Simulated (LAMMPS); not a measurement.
Consider a melt made from Si (diamond structure), 1000 atoms, at 2190 K and 0 GPa, brought to that temperature within a few picoseconds in molecular dynamics.

All values are model results, not measurements: classical MD, pair style meam/spline, file Si_1.meam.spline, run in LAMMPS.

```json
{
  "state_found": "liquid",
  "density": "2.9653 ± 0.0009 g/cm³",
  "volume_per_atom": "15.728 ± 0.005 Å³/atom",
  "enthalpy_per_atom": "-3.7399 ± 0.0005 eV/atom",
  "first peak of g(r)": "2.39 Å, height 2.3",
  "coordination_number": "7.81 (counted to 3.14 Å)",
  "self-diffusion coefficient of Si (not corrected for cell size)": "(1.91 ± 0.09) × 10^-4 cm²/s",
  "mean frequency of the vibrational (phonon) density of states": "6.9 THz",
  "cost": "roughly 13 core-minutes"
}
```

Potential: file Si_1.meam.spline of the LAMMPS distribution; its header cites Lenosky, Sadigh, Alonso, Bulatov, de la Rubia, Kim, Voter and Kress, Modell Simul Mater Sci Eng, 8, 825 (2000).

Caution: a run this short can hold a crystal over, or a liquid under, the potential's own melting point, which these runs don't give.

States go by the mean squared displacement: a species diffuses where it passes 1.5 Å², still rises and gives D over 1e-6 cm²/s; a crystal has left its structure where atoms lie 0.35 Å off their sites on average or a cubic box changes its shape by 3 %, or the axial ratios of another lie 8 % off the starting cell's, which the potential's own relaxation can also do.

Errors of D are the spread over four groups of atoms in one short run; a floor of about 5 %, a picked value, is safer.

Uncertainties are statistical and leave out the potential's own error.

| r (Å) | g(r) |
|---|---|
| 1.860 | 0.000 |
| 1.900 | 0.002 |
| 1.940 | 0.007 |
| 1.980 | 0.036 |
| 2.020 | 0.103 |
| 2.060 | 0.215 |
| 2.100 | 0.479 |
| 2.140 | 0.758 |
| 2.180 | 1.14 |
| 2.220 | 1.53 |
| 2.260 | 1.91 |
| 2.300 | 2.16 |
| 2.340 | 2.23 |
| 2.380 | 2.30 |
| 2.420 | 2.31 |
| 2.460 | 2.21 |
| 2.500 | 2.14 |
| 2.540 | 1.87 |
| 2.580 | 1.75 |
| 2.620 | 1.62 |
| 2.660 | 1.41 |
| 2.700 | 1.30 |
| 2.740 | 1.19 |
| 2.780 | 1.08 |
| 2.820 | 1.06 |
| 2.860 | 0.938 |
| 2.900 | 0.874 |
| 2.940 | 0.835 |
| 2.980 | 0.799 |
| 3.020 | 0.769 |
| 3.060 | 0.764 |
| 3.100 | 0.742 |
| 3.140 | 0.718 |
| 3.180 | 0.731 |
| 3.220 | 0.727 |
| 3.260 | 0.747 |
| 3.300 | 0.805 |
| 3.340 | 0.824 |
| 3.380 | 0.892 |
| 3.420 | 0.942 |
| 3.460 | 0.932 |
| 3.500 | 0.934 |
| 3.540 | 0.908 |
| 3.580 | 0.891 |
| 3.620 | 0.939 |
| 3.660 | 0.935 |
| 3.700 | 0.959 |
| 3.740 | 0.982 |
| 3.780 | 0.990 |
| 3.820 | 1.01 |
| 3.860 | 1.00 |
| 3.900 | 1.05 |
| 3.940 | 1.04 |
| 3.980 | 1.07 |
| 4.020 | 1.08 |
| 4.060 | 1.06 |
| 4.100 | 1.09 |
| 4.140 | 1.04 |
| 4.180 | 1.06 |
| 4.220 | 1.05 |
| 4.260 | 1.04 |
| 4.300 | 1.07 |
| 4.340 | 1.06 |
| 4.380 | 1.05 |
| 4.420 | 1.03 |
| 4.460 | 1.07 |
| 4.500 | 1.05 |
| 4.540 | 1.07 |
| 4.580 | 1.04 |
| 4.620 | 1.03 |
| 4.660 | 1.03 |
| 4.700 | 1.02 |
| 4.740 | 1.00 |
| 4.780 | 1.03 |
| 4.820 | 0.995 |
| 4.860 | 0.967 |
| 4.900 | 0.952 |
| 4.940 | 0.963 |
| 4.980 | 0.947 |
| 5.020 | 0.935 |
| 5.060 | 0.961 |
| 5.100 | 0.942 |
| 5.140 | 0.935 |
| 5.180 | 0.923 |
| 5.220 | 0.920 |
| 5.260 | 0.928 |
| 5.300 | 0.930 |
| 5.340 | 0.938 |
| 5.380 | 0.947 |
| 5.420 | 0.962 |
| 5.460 | 0.957 |
| 5.500 | 0.965 |
| 5.540 | 0.975 |
| 5.580 | 1.00 |
| 5.620 | 0.976 |
| 5.660 | 1.01 |
| 5.700 | 0.996 |
| 5.740 | 1.01 |
| 5.780 | 1.03 |
| 5.820 | 1.01 |
| 5.860 | 1.03 |
| 5.900 | 1.02 |
